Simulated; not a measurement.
Antifluorite Li2Te was calculated with PBE0 (plane waves, PAW).

Numerical settings: plane-wave cutoff 460 eV, 8×8×8 k mesh, Fermi–Dirac smearing 0.01 eV, scalar-relativistic PAW data made under PBE.

Response to compression and expansion:

```csv
V (Å³/atom),P (GPa),direct gap at Γ (eV),smallest gap on the k mesh (eV)
21.554,1.56,4.903,3.754
22.122,0.73,4.788,3.790
22.414,0.34,4.732,3.807
22.689,0.00,4.679,3.822
23.256,-0.65,4.575,3.852
23.823,-1.22,4.476,3.878
```

The fundamental gap (3.82 eV at the equilibrium volume, on the SCF mesh) lies elsewhere than Γ–Γ.

Spin–orbit coupling is not included; with these elements it can move the gap by several tenths of an eV or more.
